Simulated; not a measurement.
A geometry from early in the relaxation of a constructed model of the (100) surface of fcc Cu, a pseudomorphic layer of Ge in the host's stacking (bottom of the slab: a bare face, its two planes held).

```xyz
7
Lattice="2.5668 0.0000 0.0000 0.0000 2.5668 0.0000 0.0000 0.0000 27.0000" Properties=species:S:1:pos:R:3 pbc="T T T"
Cu     1.2834     1.2834     8.0039
Cu     0.0000     0.0000     9.8189
Cu     1.2834     1.2834    11.6345
Cu     0.0000     0.0000    13.4500
Cu     1.2834     1.2834    15.2645
Cu     0.0000     0.0000    17.0926
Ge     1.2834     1.2834    19.0783
```

Slab: 7 atoms, 11.0 Å thick at the start; k 15x15x1, smearing 0.1 eV, dipole-corrected; one frame; symmetry of the start imposed; no spin, no spin-orbit, no U.

Q: Which of the free atoms feel forces over three tenths of the largest in PBE, and what are they? Held atoms (counted from 1): 1, 2.

A: 

```csv
atom,Fx (eV/Å),Fy,Fz
Ge7,0.00,0.00,0.22
Cu6,0.00,0.00,-0.16
```
